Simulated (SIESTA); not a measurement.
SIESTA run on a (110) slab of CaCl2 (cut from a parent of space group no. 58; 12 atoms in the cell): self-consistent single point.

Method: SIESTA 5.4.2 with GGA PBEsol, numerical atomic orbitals DZP, PseudoDojo PBEsol standard norm-conserving potentials (rewritten from UPF to PSML).

The change in words: vacuum of 3 angstrom (first run: 14 Å). Reference geometry:
```yaml
crystal:
  lattice:
    - [4.19133, 0.00000, 0.00000]
    - [0.00000, 9.06249, 0.00000]
    - [0.00000, 0.00000, 22.09451]
  atoms:
    - { symbol: Ca, position: [0.50000, 0.28019, 0.39749] }
    - { symbol: Ca, position: [0.00000, 0.78019, 0.39749] }
    - { symbol: Cl, position: [0.50000, 0.58398, 0.40626] }
    - { symbol: Cl, position: [0.50000, 0.97640, 0.38872] }
    - { symbol: Cl, position: [0.00000, 0.26355, 0.47815] }
    - { symbol: Cl, position: [0.00000, 0.29682, 0.31682] }
    - { symbol: Ca, position: [0.50000, 0.79226, 0.60251] }
    - { symbol: Ca, position: [0.00000, 0.29226, 0.60251] }
    - { symbol: Cl, position: [0.50000, 0.09606, 0.61128] }
    - { symbol: Cl, position: [0.50000, 0.48847, 0.59374] }
    - { symbol: Cl, position: [0.00000, 0.77563, 0.68318] }
    - { symbol: Cl, position: [0.00000, 0.80890, 0.52185] }
```

Reference input (self-consistent single point, DFT, GGA PBEsol, numerical atomic orbitals DZP, PseudoDojo PBEsol standard norm-conserving potentials (rewritten from UPF to PSML)): XC.functional = GGA; XC.authors = PBEsol; potentials = PseudoDojo PBEsol standard; PAO.BasisSize = DZP; PAO.EnergyShift = 0.01 Ry; MeshCutoff = 350 Ry; kgrid.MonkhorstPack = 4 2 1; OccupationFunction = FD; ElectronicTemperature = 0.05 eV; MaxSCFIterations = 150; SCF.Mixer.Method = Pulay; SCF.Mixer.Weight = 0.2. This run's input differs from it in these lines:

```diff
@@ -14,3 +14,3 @@
      0.000000000    2.162201175    0.000000000
-     0.000000000    0.000000000    5.271483774
+     0.000000000    0.000000000    2.647014095
 %endblock LatticeVectors
@@ -18,14 +18,14 @@
 %block AtomicCoordinatesAndAtomicSpecies
-     2.095663000    2.539200948    8.782301398  1
-     0.000000000    7.070445948    8.782301398  1
-     2.095663000    5.292312910    8.976114414  2
-     2.095663000    8.848588049    8.588620950  2
-     0.000000000    2.388464552   10.564598995  2
-     0.000000000    2.689946407    7.000003802  2
-     2.095663000    7.179884577   13.312205602  1
-     0.000000000    2.648639577   13.312205602  1
-     2.095663000    0.870497477   13.505996522  2
-     2.095663000    4.426772615   13.118503059  2
-     0.000000000    7.029139119   15.094503198  2
-     0.000000000    7.330630036   11.529908005  2
+     2.095663000    2.539200948    3.282296435  1
+     0.000000000    7.070445948    3.282296435  1
+     2.095663000    5.292312910    3.476106238  2
+     2.095663000    8.848588049    3.088619766  2
+     0.000000000    2.388464552    5.064594416  2
+     0.000000000    2.689946407    1.499998454  2
+     2.095663000    7.179884577    7.812202565  1
+     0.000000000    2.648639577    7.812202565  1
+     2.095663000    0.870497477    8.005990179  2
+     2.095663000    4.426772615    7.618503707  2
+     0.000000000    7.029139119    9.594500546  2
+     0.000000000    7.330630036    6.029904584  2
 %endblock AtomicCoordinatesAndAtomicSpecies
```

The program printed (abridged):

```
        iscf     Eharris(eV)        E_KS(eV)     FreeEng(eV)     dDmax    Ef(eV) dHmax(eV)
   scf:    1    -7790.308430    -7780.509652    -7780.509652  1.740106 -5.053065  4.380500
   scf:    2    -7781.548279    -7781.056401    -7781.056401  0.073875 -5.511060  3.140608
   scf:    3    -7781.657793    -7781.444909    -7781.444909  0.122385 -3.295196  0.702885
   scf:    4    -7781.475968    -7781.464636    -7781.464636  0.032635 -3.572175  0.209854
   scf:    5    -7781.466631    -7781.465952    -7781.465952  0.005070 -3.631784  0.050060
   scf:    6    -7781.466663    -7781.466392    -7781.466392  0.003990 -3.653332  0.009968
   scf:    7    -7781.466420    -7781.466409    -7781.466409  0.001169 -3.650597  0.006146
   scf:    8    -7781.466418    -7781.466414    -7781.466414  0.000558 -3.652800  0.002965
   scf:    9    -7781.466415    -7781.466414    -7781.466414  0.000076 -3.651365  0.000234
SCF Convergence by DM+H criterion
max |DM_out - DM_in|         :     0.0000758655
max |H_out - H_in|      (eV) :     0.0002342503
SCF cycle converged after 9 iterations

Using DM_out to compute the final energy and forces

siesta: E_KS(eV) =            -7781.4664

siesta: E_KS - E_eggbox =     -7781.4664

siesta: Atomic forces (eV/Ang):
     1    0.000000    0.048758   -0.543434
     2    0.000000    0.004440    0.211163
     3    0.000000    0.289348   -0.062222
     4    0.000000   -0.333299   -0.127374
     5    0.000000   -0.049492    0.226997
     6   -0.000000    0.010296    0.204814
     7    0.000000   -0.048470    0.543420
     8    0.000000   -0.004130   -0.210643
     9    0.000000    0.335501    0.127263
    10    0.000000   -0.288199    0.061861
    11    0.000000   -0.010255   -0.204930
   [... lines left out ...]
siesta: FreeEng =     -7781.466414
   [... lines left out ...]
siesta:     0.005135    0.000000    0.000000
siesta:     0.000000    0.005184   -0.000610
siesta:    -0.000000   -0.000610    0.010987

siesta: Cell volume =        421.411785 Ang**3

siesta: Pressure (static):
siesta:                Solid            Molecule  Units
siesta:          -0.00007735         -0.00006087  Ry/Bohr**3
siesta:          -0.00710207         -0.00558903  eV/Ang**3
siesta:         -11.37877704         -8.95460818  kBar
```

The run converged in 9 iterations. Against the reference run the free energy goes down by 32.0 meV/atom, the largest force goes from 0.671 to 0.546 eV/Å and the gap on the mesh goes from 3.863 to 4.123 eV.

The starting cell comes from a database of computed structures (which also holds hypothetical and non-ambient phases and stackings), without a prior relaxation at this level. The slab is cut from that crystal, and its faces are unrelaxed. Its lattice was rescaled by up to half a per cent. Spin polarisation is off, though cut faces can carry moments; a gap of a slab can lie between surface states. Values carry the incompleteness of an atom-centred basis. The basis of the alkali or alkaline-earth atoms may lack their empty d shell, which can raise the gap.
